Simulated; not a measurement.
A structure of (Zr,Sn)O2 alloy cell SnZrO4 (monoclinic (baddeleyite) start) off equilibrium:

```yaml
crystal:
  lattice:
    - [10.39696, 0.00000, -1.38065]
    - [0.00000, 5.08482, 0.00000]
    - [0.19426, 0.00000, 5.60435]
  atoms:
    - { symbol: Sn, position: [0.12634, 0.49141, 0.68572] }
    - { symbol: Sn, position: [0.62634, 0.49141, 0.68572] }
    - { symbol: Zr, position: [0.36514, 0.53516, 0.28750] }
    - { symbol: Zr, position: [0.86514, 0.53516, 0.28751] }
    - { symbol: Sn, position: [0.37366, 0.99141, 0.81428] }
    - { symbol: Sn, position: [0.87366, 0.99141, 0.81428] }
    - { symbol: Zr, position: [0.13486, 0.03517, 0.21250] }
    - { symbol: Zr, position: [0.63486, 0.03517, 0.21250] }
    - { symbol: O, position: [0.04197, 0.21489, 0.88774] }
    - { symbol: O, position: [0.54197, 0.21489, 0.88774] }
    - { symbol: O, position: [0.47284, 0.79741, 0.11313] }
    - { symbol: O, position: [0.97284, 0.79741, 0.11313] }
    - { symbol: O, position: [0.45803, 0.71489, 0.61226] }
    - { symbol: O, position: [0.95803, 0.71489, 0.61226] }
    - { symbol: O, position: [0.02716, 0.29740, 0.38687] }
    - { symbol: O, position: [0.52716, 0.29740, 0.38687] }
    - { symbol: O, position: [0.22766, 0.73712, 0.93407] }
    - { symbol: O, position: [0.72766, 0.73712, 0.93406] }
    - { symbol: O, position: [0.29189, 0.22402, 0.07746] }
    - { symbol: O, position: [0.79189, 0.22402, 0.07745] }
    - { symbol: O, position: [0.27234, 0.23712, 0.56594] }
    - { symbol: O, position: [0.77234, 0.23712, 0.56594] }
    - { symbol: O, position: [0.20811, 0.72402, 0.42254] }
    - { symbol: O, position: [0.70811, 0.72402, 0.42254] }
```

These are PBE (plane waves to 420 eV, PAW) values and carry that method's errors. Spin–orbit coupling is left out. Its k-point mesh 2×4×4, Fermi–Dirac width 0.01 eV.

What forces act on the atoms (eV/Å, in the order given), and what is the pressure?


| atom | Fx | Fy | Fz |
|---|---|---|---|
| Sn1 | 0.032 | -0.027 | 0.095 |
| Sn2 | 0.032 | -0.027 | 0.095 |
| Zr3 | 0.057 | 0.001 | -0.093 |
| Zr4 | 0.057 | 0.001 | -0.093 |
| Sn5 | -0.032 | -0.027 | -0.095 |
| Sn6 | -0.032 | -0.027 | -0.095 |
| Zr7 | -0.057 | 0.001 | 0.093 |
| Zr8 | -0.057 | 0.001 | 0.093 |
| O9 | 0.012 | 0.011 | 0.044 |
| O10 | 0.012 | 0.011 | 0.044 |
| O11 | 0.026 | 0.014 | 0.193 |
| O12 | 0.026 | 0.014 | 0.193 |
| O13 | -0.012 | 0.011 | -0.044 |
| O14 | -0.012 | 0.011 | -0.044 |
| O15 | -0.026 | 0.014 | -0.193 |
| O16 | -0.026 | 0.014 | -0.193 |
| O17 | 0.125 | 0.065 | 0.047 |
| O18 | 0.125 | 0.065 | 0.047 |
| O19 | -0.267 | -0.063 | 0.398 |
| O20 | -0.267 | -0.063 | 0.398 |
| O21 | -0.125 | 0.065 | -0.047 |
| O22 | -0.125 | 0.065 | -0.047 |
| O23 | 0.267 | -0.063 | -0.398 |
| O24 | 0.267 | -0.063 | -0.398 |

Pressure: -2.52 GPa.
